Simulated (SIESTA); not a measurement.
**Short convergence ladders for CdHgSe₂ (Pmm2, 4 atoms in the cell)**

```
CELL_PARAMETERS angstrom
      4.34241     0.00000     0.00000
      0.00000     4.34241     0.00000
      0.00000     0.00000     6.12844
ATOMIC_POSITIONS crystal
  Cd 0.50000 0.50000 0.50816
  Hg 0.00000 0.00000 0.00000
  Se 0.00000 0.50000 0.25301
  Se 0.50000 0.00000 0.74699
```

Base method: LDA PW92, numerical atomic orbitals DZP, PseudoDojo LDA standard norm-conserving potentials (rewritten from UPF to PSML) (SIESTA).

Base settings: XC.functional = LDA; XC.authors = PW92; potentials = PseudoDojo LDA standard; PAO.BasisSize = DZP; PAO.EnergyShift = 0.01 Ry; MeshCutoff = 300 Ry; kgrid.MonkhorstPack = 6 6 4; OccupationFunction = MP; OccupationMPOrder = 0; ElectronicTemperature = 100 meV.

Core times come from one kind of shared machine, to one figure; runs under 30 s give none. They are noisy from the machine's load: the coarsest mesh shows a longer time than some finer ones, which is no real cost of a coarse mesh, and the differences along the smearing ladder are no measure of what a width costs.

**The k-point mesh at a smearing width of 0.02 eV**

In this ladder: ElectronicTemperature = 20 meV.

Only quantities that move along the ladder and can be compared are tabulated.

| kgrid.MonkhorstPack | free energy less the last step's (meV/atom) | pressure (GPa) | largest difference of a force vector from the last step's (eV/Å) | core time / last (rough) |
|---|---|---|---|---|
| 3 3 2 | 42.11 | -4.37 | 0.015 | 0.4 |
| 3 3 3 | 41.03 | -4.39 | 0.015 | – |
| 4 4 3 | 11.13 | -4.67 | 0.005 | 0.3 |
| 5 5 4 | 3.60 | -4.75 | 0.002 | 0.2 |
| 6 6 4 | 1.56 | -4.78 | 0.002 | – |
| 7 7 5 | 0.67 | -4.79 | 0.001 | 0.2 |
| 8 8 6 | 0.32 | -4.80 | 0.001 | 0.2 |
| 12 12 9 | 0.03 | -4.80 | 0.000 | 0.3 |
| 15 15 11 | 0.00 | -4.80 | 0.000 | 1 |

Coarsest kgrid.MonkhorstPack that holds the free energy within 1 meV/atom of the last step, with all finer ones: 7 7 5, at about 0.2 of the last step's time; the step before is off by 1.6 meV/atom.

Coarsest kgrid.MonkhorstPack that holds the pressure within 0.1 GPa of the last step, with all finer ones: 5 5 4, at about 0.2 of the last step's time; the step before is off by 0.13 GPa.

Coarsest kgrid.MonkhorstPack that holds the forces within 0.005 eV/Å of the last step, with all finer ones: 5 5 4, at about 0.2 of the last step's time; the step before is off by just over 0.005 eV/Å, and so narrowly misses.

Two neighbours can agree and both be off: 3 3 2 and 3 3 3 differ by 0.02 GPa in the pressure, yet lie about 0.41 GPa from the last step.

**The width of Gaussian smearing**

In this ladder: kgrid.MonkhorstPack = 10 10 7.

Only quantities that move along the ladder and can be compared are tabulated.

```csv
ElectronicTemperature,free energy less the last step's (meV/atom),pressure (GPa),largest difference of a force vector from the last step's (eV/Å),core time / last (rough)
1000 meV,-10.84,-4.59,0.008,0.9
500 meV,-0.97,-4.78,0.001,0.6
300 meV,-0.30,-4.80,0.001,0.6
200 meV,-0.17,-4.80,0.001,0.7
100 meV,-0.06,-4.80,0.001,0.5
20 meV,0.00,-4.80,0.000,0.5
10 meV,0.00,-4.80,0.000,1
```

Widest ElectronicTemperature that holds the free energy within 0.5 meV/atom of the last step, with all finer ones: 300 meV; the step before is off by 0.97 meV/atom.

Widest ElectronicTemperature that holds the forces within 0.005 eV/Å of the last step, with all finer ones: 500 meV; the step before is off by 0.008 eV/Å.

Widest ElectronicTemperature that holds the pressure within 0.05 GPa of the last step, with all finer ones: 500 meV; the step before is off by 0.21 GPa.

On the base run: the starting cell comes from a database of computed structures (which also holds hypothetical and non-ambient phases and stackings), without a prior relaxation at this level. Its lattice was rescaled by up to half a per cent. One atom was moved a little off its site on purpose. Values carry the incompleteness of an atom-centred basis. In the base run, with a pressure of about -5 GPa the cell is away from its equilibrium volume at this level. The run gives no clean gap (levels at the Fermi energy touch, overlap or are partly filled at this smearing), which alone does not show that the compound is a metal.
